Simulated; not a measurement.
A geometry from early in the relaxation of N on the 1x1 (100) surface of rock-salt MgO (cut with top plane Mg + O), one in a 1x1 cell, started at the site 'top O'.

```yaml
crystal:
  lattice:
    - [3.00776, 0.00000, 0.00000]
    - [0.00000, 3.00776, 0.00000]
    - [0.00000, 0.00000, 25.50000]
  atoms:
    - { symbol: Mg, position: [0.50000, 0.50000, 0.37584] }
    - { symbol: O, position: [0.00000, 0.00000, 0.37390] }
    - { symbol: Mg, position: [0.00000, 0.00000, 0.45809] }
    - { symbol: O, position: [0.50000, 0.50000, 0.45846] }
    - { symbol: Mg, position: [0.50000, 0.50000, 0.53999] }
    - { symbol: O, position: [0.00000, 0.00000, 0.54370] }
    - { symbol: Mg, position: [0.00000, 0.00000, 0.62877] }
    - { symbol: O, position: [0.50000, 0.50000, 0.62163] }
    - { symbol: N, position: [0.50000, 0.50000, 0.67862] }
```

Slab: 9 atoms, 6.4 Å thick at the start under the adsorbate (thin: gaps and levels are the slab's own); k 6x6x1, smearing 0.01 eV, dipole-corrected; one frame; start symmetry kept, larger cells not searched; spin-polarised, no spin-orbit, no U, no dispersion correction.

Task: Which of the free atoms feel forces over three tenths of the largest in PBE, and what are they? Held atoms (counted from 1): 1, 2, 3, 4.

Result: 

```csv
atom,Fx (eV/Å),Fy,Fz
O8,0.00,0.00,-2.94
Mg7,0.00,0.00,1.98
N9,0.00,0.00,1.26
```
